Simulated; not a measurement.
The reference is PbO (space group P4/nmm, No. 129; layered, stacked along the Cartesian z axis).

```
CELL_PARAMETERS angstrom
      4.03423     0.00000     0.00000
      0.00000     4.03423     0.00000
      0.00000     0.00000     4.99370
ATOMIC_POSITIONS crystal
  Pb 0.50000 0.00000 0.76226
  Pb 0.00000 0.50000 0.23774
  O  0.50000 0.50000 0.00000
  O  0.00000 0.00000 0.00000
```

Cartesian axes are those of the cell as printed.

Level of theory: plane-wave PAW DFT at the PBE-D3(BJ) level (unnamed code 420 eV), without spin-orbit coupling.

The change: the cell is compressed by 0.60 % along x with no lateral relaxation; the atoms relax in the strained cell.

### Question
Predict the stress tensor and what it implies for the stiffness.

### Answer
Stress of the strained cell less that of the base (GPa, compression positive):
```
   0.40    0.00    0.00
   0.00    0.39    0.00
   0.00    0.00    0.10
```

Then −Δσ_ii/ε with ε = -0.0060 gives relaxed-ion elastic constants: C11 ≈ 67 GPa and C12 ≈ 65 GPa.

Stability against distortions was not tested. The program warned that a D3 coordination switch lies within reach, so dispersion energies are less smooth here.
